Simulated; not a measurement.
Take MgB2 (space group P6/mmm, No. 191; a = 3.0753 Å, c = 3.5248 Å; relaxed with 0.1 eV smearing) as the base. Axes: x lies along a and z along c of the hexagonal cell.

All numbers come from PBE (plane waves to 420 eV, PAW, without spin-orbit coupling).

Before the change:

| Quantity | Value |
|---|---|
| Pressure | 0.0 GPa |

Modification: uniaxial strain ε_xx = −2.00 %, all other strain components held at zero, atoms relaxed at fixed cell.

Problem. How does this affect the pressure?

Solution. The pressure (mean of the normal stresses, compression positive) goes from zero to 3.6 GPa.

Problem. What happens to the energy relative to the base?

Solution. The energy increases by 5.2 meV/atom.

No phonon test of stability was made. The final runs are not spin-polarised.

The program is a code for electronic structure.
